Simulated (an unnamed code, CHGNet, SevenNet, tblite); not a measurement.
How well does each level of theory give the lattice parameter a of tetragonal perovskite PbTiO3?

Reference value: 3.88 Å (measured, 0 K, extrapolated to 0 K; as tabulated in Zhang et al. (2017), arXiv:1702.04817).

```
level (code)              value (Å)
------------------------  ---------
GFN1-xTB (tblite)             3.750
CHGNet 0.3.0 (CHGNet)         3.802
SevenNet-0 (SevenNet)         3.837
SevenNet-l3i5 (SevenNet)      3.841
LDA (unnamed code)                    [?]
PBEsol (unnamed code)                 [?]
r²SCAN (unnamed code)               3.843
HSE06 (unnamed code)                3.808
```

### Question
Some entries are withheld; supply them.

### Answer

- LDA (unnamed code), value (Å): 3.855
- PBEsol (unnamed code), value (Å): 3.860

Differences against the reference: GFN1-xTB -3.35 %, CHGNet 0.3.0 -2.01 %, SevenNet-0 -1.11 %, SevenNet-l3i5 -1.01 %, LDA -0.64 %, PBEsol -0.52 %, r²SCAN -0.95 %, HSE06 -1.86 %.

The best agreement in this table is that of PBEsol (-0.52 %). GFN1-xTB (-3.35 %) misses by most. No level tried lands within 0.5 %. All 8 levels lie below the reference.

The reference is extrapolated to 0 K but not corrected for zero-point motion, while the calculations are for a static lattice, so the differences are not the levels' errors alone. A short a doesn't mean a small cell here, since the tetragonal distortion differs between the levels: c comes out at 4.06 Å with LDA, 4.26 Å with PBEsol, 4.48 Å with r²SCAN, 4.68 Å with HSE06 and 5.01 Å with CHGNet 0.3.0. Density-functional levels without +SOC have no spin–orbit coupling. GFN1-xTB: the method was fitted mainly to molecules. GFN1-xTB: the run uses a supercell at the zone centre in place of a k mesh. Cutoffs and k meshes differ between the levels. The unnamed code's density-functional and Hartree–Fock values are scalar-relativistic unless marked +SOC, with PAW data made under PBE.

Machine-learned potentials (CHGNet 0.3.0, SevenNet-0, SevenNet-l3i5) are trained on DFT data, which may include these solids.

Differences are worked out from the printed values.
